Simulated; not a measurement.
An input (r2SCAN (plane waves to 500 eV, PAW, no SOC)):

Input:
```yaml
crystal:
  lattice:
    - [0, 2.8433575717, 2.8433575717]
    - [2.8433575717, 0, 2.8433575717]
    - [2.8433575717, 2.8433575717, 0]
  atoms:
    - { symbol: Pb, position: [0, 0, 0] }
    - { symbol: Ti, position: [0.5, 0.5, 0.5] }
basis: { ecutwfc: 500, ecutrho_ratio: 4, xc_grid: 4, fft_grid_basis: typed }
kpoints: { mp_grid: { grid: [14, 14, 14] } }
hamiltonian:
  xc: r2scan
  dispersion: none
  pseudopotentials: { kind: paw }
scf: { occupations: { method: fermi_dirac, width: 0.05 }, convergence: { dr2_threshold: 0.0000000002 } }
output: { forces: true, stress: true }
checkpoint: { write: state.ck, write_every: 1000 }
```

Question: Which set-up lines will the program print for symmetry, k-points, plane waves at Γ and bands?

Answer: Space group Fm-3m (ITA 225) with 48 operations, k-points 104 of 2744, 1211 plane waves at Γ, 17 bands.

Swap products start from the parent's structure and symmetry; they can be hypothetical, and stability was not tested. Run without spin polarisation: TiPb.
